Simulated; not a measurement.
Start from BaP3 (space group C2/m, No. 12; a = 11.7566 Å, b = 7.7196 Å, c = 4.7946 Å, α = 90.00°, β = 112.49°, γ = 90.00°; a cell from a computed database, its experimental status unchecked).

(Cell as relaxed with PBE.)

Levels (PAW, earlier PAW set): PBE (420 eV, without spin-orbit coupling); r2SCAN (500 eV, spin-orbit coupling left out).

Each level relaxes its own structure.

| quantity | PBE | r2SCAN |
|---|---|---|
| volume per atom | 25.13 Å³ | … |
| space group | C2/m (No. 12) | … |

**Question.** Predict the r2SCAN column.

**Answer.** 
- volume per atom, r2SCAN: 25.04 Å³
- space group, r2SCAN: C2/m (No. 12)

PBE's volume per atom lies 0.09 Å³ above r2SCAN's (0.4 %); the two agree on the space group. Neither level is exact; r2SCAN is the comparison here, not a measurement.

Whether these cells are dynamically stable was not tested.
